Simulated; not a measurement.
We consider antifluorite Na2O, described by PBE-D4 (plane waves, PAW).

Settings: plane-wave cutoff 520 eV, 10×10×10 k mesh, Fermi–Dirac smearing 0.01 eV, scalar-relativistic PAW data made under PBE.

Computed at the level's own relaxed cell.

```
Na2O
1.0
    0.00000     2.78156     2.78156
    2.78156     0.00000     2.78156
    2.78156     2.78156     0.00000
Na O
2 1
Direct
  0.25000   0.25000   0.25000
  0.75000   0.75000   0.75000
  0.00000   0.00000   0.00000
```

### Question
List the 11 lowest band energies at Γ above −25 eV (eV, relative to the valence band maximum), grouping those that round alike.

### Answer
At Γ: -22.00 (×3), -21.79 (×3), -14.64, -0.01 (×3), 1.95.
